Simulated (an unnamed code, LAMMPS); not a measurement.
Si well of 20 atomic layers along [001] in random Si0.8Ge0.2, interfaces graded over 8 layers

Cell 16.58 × 16.58 × 60.26 Å, Si711Ge81, 792 atoms. Prepared with Tersoff's 1989 multicomponent potential (SiCGe.tersoff) (LAMMPS): minimisation. 

The cell was held fixed throughout, so only atomic positions could change. That structure was relaxed on with PBE, support functions at accuracy medium on the grid of 370 eV run with the unnamed code. Basis: localised support functions (accuracy medium) on a full density matrix. k-points: zone centre alone; occupations: Fermi-Dirac, 0.010 eV; spin polarisation not allowed. No spin-orbit coupling.

Question: What does DFT change in the classical structure?

Answer: The energy falls by 0.2 meV an atom over 2 steps; atoms move by 0.007 Å root mean square, 0.02 Å at most.
```
quantity                   classical minimum  after DFT steps
-------------------------  -----------------  ---------------
4-fold atoms (%)                       100.0            100.0
spread of bond angles (°)                0.7              0.8
```
